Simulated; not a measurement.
# Effect of x(Ir) = 0.5, 8 atoms, Pmn2_1 on HgSe

Base system: HgSe in the zinc blende structure (space group F-43m, No. 216; a = 6.133 Å).

The other end (x = 1) is HgIr in the zinc blende structure (space group F-43m, No. 216; a hypothetical phase, not in the database extracts checked): 26.29 Å³/atom, gap zero; this end may not be an ambient phase.

Perturbation: Ir replaces 50.0 % of the Se, ordered in a cell of 8 atoms (starting symmetry Pmn2_1) and fully relaxed.

All numbers come from PBEsol (PAW; 420 eV plane waves; no spin-orbit coupling). k-mesh 11×11×5 (Γ-centred); smearing 0.05 eV (Fermi–Dirac), for the changed cell.

| quantity | base | changed | shift |
|---|---|---|---|
| volume per atom | 28.84 Å³ | 20.47 Å³ | -8.37 Å³ |
| space group | F-43m (No. 216) | P4/nmm (No. 129) | – |
| band gap | zero | zero | – |
| mixing energy (to 0.01 eV only: unlike meshes or grids) (against an end that may be hypothetical) | – | -0.51 eV/atom | – |

Final structure:

```yaml
crystal:
  lattice:
    - [4.17289, 0.00000, 0.00000]
    - [0.00000, 4.17289, 0.00000]
    - [0.00000, 0.00000, 9.40572]
  atoms:
    - { symbol: Se, position: [0.00000, 0.50000, 0.90232] }
    - { symbol: Se, position: [0.50000, 0.00000, 0.09768] }
    - { symbol: Ir, position: [0.00000, 0.50000, 0.49995] }
    - { symbol: Ir, position: [0.50000, 0.00000, 0.50005] }
    - { symbol: Hg, position: [0.00000, 0.00000, 0.70700] }
    - { symbol: Hg, position: [0.50000, 0.50000, 0.29300] }
    - { symbol: Hg, position: [0.00000, 0.00000, 0.29300] }
    - { symbol: Hg, position: [0.50000, 0.50000, 0.70700] }
```

Each cell is one ordered arrangement of few atoms, which overstates ordering effects compared with a random alloy. With Hg present, leaving out spin-orbit coupling can change the band edges. No phonon test of stability was made. All final runs are without spin polarisation. An odd electron count without spin: HgIr. Hg2IrSe and HgIr have a high density of states at the Fermi level and may be magnetic at this level. Under x(Ir) = 0.5, 8 atoms, Pmn2_1 the cell changed shape so far that it is another structure. A zero or small gap of HgSe can be the functional's error rather than a property of the material.
